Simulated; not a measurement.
Consider BaAg$_{2}$GeS$_{4}$ (space group I-42m, No. 121; a = 6.846 Å, c = 8.279 Å). Axes: x, y, z lie along a, b, c of the conventional cell.

Calculations: PBE (plane waves to 420 eV, PAW, no spin-orbit coupling).

Modification: every lattice vector is stretched by 3.00 %; the atoms relax in the strained cell.

Predict the stress tensor and what it implies for the stiffness.

Stress of the strained cell less that of the base (GPa, compression positive):
```
  -3.82    0.00    0.00
   0.00   -3.82    0.00
   0.00    0.00   -2.82
```

Then B = −ΔP/(ΔV/V₀) with ΔV/V₀ = 0.0927 gives secant stiffness values (nonlinear terms included at this strain): B (at held cell shape, above the free-shape value) ≈ 38 GPa.

As a check, the harmonic strain energy −½ V₀ Δσ:ε is 24 meV/atom; the computed energy rise is 27 meV/atom.

Stability against distortions was not tested.

The program is a quantum-chemistry and plane-wave code.
